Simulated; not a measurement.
Output of an unnamed-code run (abridged):

```
WARN dft: RAYON_NUM_THREADS=1 ignored (pool sized by the plan → 1); use --threads N
Pseudopotentials: kind: paw
Pseudopotential: La, paw, valence charge 11
Pseudopotential: Sc, paw, valence charge 11
Pseudopotential: O, paw, valence charge 6
Crystal: 20 atoms, lattice volume = 248.532 Å³
Basis set: ecut = 420.4159175005146 eV, 4863 PW (Γ), exchange–correlation on 80×108×80 points (8 copies of the dense FFT grid, shifted against one another)
Bands: 100, of which v1, the nominal top of the filled ones, is band 80 counted from 1 (79 counted from 0)
Symmetry: 8 space group operations
Space group: Pnma (ITA 62), of the structure as read, at distance tolerance 6.3e-5 Å
k-points: 18 of 48
Initial density: superposition of atomic densities (chi_scale 0.1, normalization cell, long waves kept (reshape's long-wave potential 0.00 eV rms))
Initial wavefunctions: pseudopotential atomic-orbital guess
Eigensolver: davidson
Functional: x = pbe(κ = 0.804, μ = 0.2195149727645171), c = pbe(β = 0.06672455060314922)
SCF iter   1: F=—  HF=-40393.306479 eV  |F-HF|=—  |Δ(HF+E_count)|=         —  Δρ=4.65e-2  dr2=4.70e0  ethr=3.10e-3  ⟨swp⟩=3.0  Hψ=5757  notcnv=0  defer=264
all-band conjugate gradients solve this SCF's bands
preconditioner: auto → Resta (q_TF=auto, 2.535 Å⁻¹)
SCF iter   2: F=—  HF=-40393.138307 eV  |F-HF|=—  |Δ(HF+E_count)|=   1.68e-1  Δρ=2.56e-2  dr2=1.64e0  ethr=2.94e-3  ⟨swp⟩=3.0  Hψ=2815  notcnv=0  defer=304
SCF iter   3: F=—  HF=-40393.437286 eV  |F-HF|=—  |Δ(HF+E_count)|=   2.99e-1  Δρ=2.04e-2  dr2=6.97e-1  ethr=1.03e-3  ⟨swp⟩=3.0  Hψ=2724  notcnv=0  defer=315
SCF iter   4: F=—  HF=-40393.326785 eV  |F-HF|=—  |Δ(HF+E_count)|=   1.11e-1  Δρ=3.02e-3  dr2=2.02e-2  ethr=4.36e-4  ⟨swp⟩=2.7  Hψ=2411  notcnv=0  defer=319
SCF iter   5: F=—  HF=-40393.342509 eV  |F-HF|=—  |Δ(HF+E_count)|=   1.57e-2  Δρ=6.94e-4  dr2=8.98e-4  ethr=1.26e-5  ⟨swp⟩=2.8  Hψ=2816  notcnv=0  defer=324
SCF iter   6: F=—  HF=-40393.343781 eV  |F-HF|=—  |Δ(HF+E_count)|=   1.27e-3  Δρ=1.51e-4  dr2=4.98e-5  ethr=5.61e-7  ⟨swp⟩=2.0  Hψ=2992  notcnv=0  defer=323
SCF iter   7: F=—  HF=-40393.343467 eV  |F-HF|=—  |Δ(HF+E_count)|=   3.13e-4  Δρ=1.40e-4  dr2=3.74e-5  ethr=3.11e-8  ⟨swp⟩=2.0  Hψ=2837  notcnv=0  defer=323
SCF iter   8: F=—  HF=-40393.343461 eV  |F-HF|=—  |Δ(HF+E_count)|=   6.43e-6  Δρ=2.66e-5  dr2=1.43e-6  ethr=2.34e-8  ⟨swp⟩=2.0  Hψ=2600  notcnv=0  defer=323
SCF iter   9: F=-40393.343461 eV  HF=-40393.343461 eV  |F-HF|=7.06e-8  |Δ(HF+E_count)|=   3.09e-7  Δρ=6.04e-6  dr2=8.11e-8  ethr=6.25e-11  ⟨swp⟩=17.3  Hψ=12871  notcnv=0
SCF 1 converged in 9 iterations: F = -40393.343461 eV  dr2 = 8.11e-8
SCF converged after 9 iterations
Free energy (F): -40393.343461 eV
Harris-Foulkes:  -40393.343461 eV  (|F-HF|=7.06e-8)
Internal energy: -40393.343461 eV  (E = F + TS)
E sigma→0 (E₀):  -40393.343461 eV
Fermi energy:    10.848140 eV
--- Per-component energies (eV) ---
  E_band       = -297.876675
  E_kinetic    = 3649.231069
  E_local      = -7345.765026  (includes V_loc(G=0)·N_el)
  E_nonlocal   = 1535.779110
  E_hartree    = 2746.600465
  E_xc         = -1800.865919
  E_vxc        = -2134.189865  (∫ρ·V_xc dr)
  E_paw        = -27579.005041  (= ΣΔE_a)
  E_vpaw       = -1496.151696  (= ΣTr[D̂ρ^β])
  E_aug_tail   = 0.009485  (compensation charges beyond the density's cutoff)
  E_ewald      = -11599.327603
  E_smearing   = -0.000000  (= −TS)
  E_closure    = 0.000000  (closes the sum)
  Σ components = -40393.343461   (vs F -40393.343461, Δ=0.00e0)
--- Forces (eV/Å), atoms counted from 1 ---
  atom   1  La    -0.00925245    -0.00000000    -0.03537774
  atom   2  La     0.00925245     0.00000000     0.03537774
  atom   3  La     0.00925245    -0.00000000    -0.03537774
  atom   4  La    -0.00925245     0.00000000     0.03537774
  atom   5  Sc     0.00000000     0.00000000     0.00000000
  atom   6  Sc     0.00000000     0.00000000    -0.00000000
  atom   7  Sc     0.00000000     0.00000000     0.00000000
  atom   8  Sc     0.00000000    -0.00000000     0.00000000
  atom   9  O     -0.14573837    -0.00000000     0.09091373
  atom  10  O      0.14573837     0.00000000    -0.09091373
  atom  11  O      0.14573837     0.00000000     0.09091373
  atom  12  O     -0.14573837    -0.00000000    -0.09091373
  atom  13  O     -0.06588572     0.10989747    -0.00123214
  atom  14  O      0.06588572    -0.10989747     0.00123214
  atom  15  O      0.06588572    -0.10989747    -0.00123214
  atom  16  O     -0.06588572     0.10989747     0.00123214
  atom  17  O     -0.06588572    -0.10989747     0.00123214
  atom  18  O      0.06588572     0.10989747    -0.00123214
  atom  19  O      0.06588572     0.10989747     0.00123214
  atom  20  O     -0.06588572    -0.10989747    -0.00123214
  max |Σ_I F_I| component: 1.39e-17 eV/Å
--- Stress (GPa, compression-positive) ---
       16.188799      -0.000000      -0.000000
       -0.000000      15.775852       0.000000
       -0.000000       0.000000      16.763082
  P = ⅓ Tr σ = 16.2426 GPa (162.426 kbar)
  The stress holds the Pulay correction. Without it, at fixed plane waves, as pw.x and ABINIT print it: P = 15.9269 GPa
--- Band table (eV; the first three rows and the last of 18) ---
  k-point 0: bands = ["-35.6210", "-35.6171", "-35.6135", "-35.6098", "-18.7126", "-18.6733", "-18.5813", "-18.5378", "-14.6020", "-14.5625", "-14.5531", "-14.5516", "-14.5432", "-14.5159", "-14.3980", "-14.3727", "-14.3657", "-14.3654", "-14.3553", [...]
  k-point 1: bands = ["-35.6199", "-35.6160", "-35.6146", "-35.6109", "-18.6967", "-18.6533", "-18.6016", "-18.5549", "-14.5896", "-14.5532", "-14.5283", "-14.5282", "-14.5267", "-14.5036", "-14.4114", "-14.3950", "-14.3933", "-14.3923", "-14.3574", [...]
  k-point 2: bands = ["-35.6172", "-35.6172", "-35.6134", "-35.6134", "-18.6558", "-18.6558", "-18.5982", "-18.5982", "-14.5714", "-14.5714", "-14.4792", "-14.4792", "-14.4563", "-14.4563", "-14.4521", "-14.4521", "-14.4502", "-14.4502", "-14.3591", [...]
  k-point 17: bands = ["-35.6163", "-35.6163", "-35.6144", "-35.6144", "-18.6434", "-18.6434", "-18.6118", "-18.6118", "-14.5605", "-14.5605", "-14.5576", "-14.5576", "-14.5069", "-14.5069", "-14.4227", "-14.4227", "-14.3592", "-14.3592", [...]
```

The structure:

```xyz
20
Lattice="5.6642 0.0000 0.0000 0.0000 7.9078 0.0000 0.0000 0.0000 5.5486" Properties=species:S:1:pos:R:3 pbc="T T T"
La     5.4115     1.9770     0.0636
La     0.2527     5.9309     5.4850
La     3.0849     5.9309     2.8379
La     2.5794     1.9770     2.7107
Sc     2.8321     0.0000     0.0000
Sc     0.0000     0.0000     2.7743
Sc     0.0000     3.9539     2.7743
Sc     2.8321     3.9539     0.0000
O      3.0234     1.9770     4.9909
O      2.6408     5.9309     0.5577
O      5.4730     5.9309     2.2166
O      0.1913     1.9770     3.3321
O      1.6782     7.4846     3.9041
O      3.9860     0.4232     1.6445
O      1.1539     0.4232     1.1298
O      4.5103     7.4846     4.4188
O      4.5103     4.3771     4.4188
O      1.1539     3.5307     1.1298
O      3.9860     3.5307     1.6445
O      1.6782     4.3771     3.9041
```

Q: Reconstruct the input of this run.

A: Other spellings and defaults could give the same log, and not every line can be read from it. The input that was run (DFT, PBE, plane waves, PAW files):

Unnamed-code input:
```yaml
# LaScO3
crystal:
  lattice:
    - [5.664245, 0.000000, 0.000000]
    - [0.000000, 7.907806, 0.000000]
    - [0.000000, 0.000000, 5.548619]
  atoms:
    - { symbol: La, position: [0.955380, 0.250000, 0.011460] }
    - { symbol: La, position: [0.044620, 0.750000, 0.988540] }
    - { symbol: La, position: [0.544620, 0.750000, 0.511460] }
    - { symbol: La, position: [0.455380, 0.250000, 0.488540] }
    - { symbol: Sc, position: [0.500000, 0.000000, 0.000000] }
    - { symbol: Sc, position: [0.000000, 0.000000, 0.500000] }
    - { symbol: Sc, position: [0.000000, 0.500000, 0.500000] }
    - { symbol: Sc, position: [0.500000, 0.500000, 0.000000] }
    - { symbol: O, position: [0.533770, 0.250000, 0.899480] }
    - { symbol: O, position: [0.466230, 0.750000, 0.100520] }
    - { symbol: O, position: [0.966230, 0.750000, 0.399480] }
    - { symbol: O, position: [0.033770, 0.250000, 0.600520] }
    - { symbol: O, position: [0.296280, 0.946480, 0.703620] }
    - { symbol: O, position: [0.703720, 0.053520, 0.296380] }
    - { symbol: O, position: [0.203720, 0.053520, 0.203620] }
    - { symbol: O, position: [0.796280, 0.946480, 0.796380] }
    - { symbol: O, position: [0.796280, 0.553520, 0.796380] }
    - { symbol: O, position: [0.203720, 0.446480, 0.203620] }
    - { symbol: O, position: [0.703720, 0.446480, 0.296380] }
    - { symbol: O, position: [0.296280, 0.553520, 0.703620] }
basis:
  ecutwfc: 30.9 Ry
kpoints:
  mp_grid:
    grid: [4, 3, 4]
hamiltonian:
  xc: pbe
  pseudopotentials:
    paw: { folder: ./paw }
    kind: paw
scf:
  occupations:
    method: fixed
output:
  forces: true
  eigenvalues: true
  stress: true
```

The starting cell comes from a database of computed structures (which also holds hypothetical and non-ambient phases and stackings), without a prior relaxation at this level. Its lattice was rescaled by a random factor within 2.5 % of one. With a pressure of about 16 GPa the cell is away from its equilibrium volume at this level. The unnamed code's pressure includes its estimate of the finite-basis (Pulay) stress.

The unnamed code is a quantum-chemistry and plane-wave program.
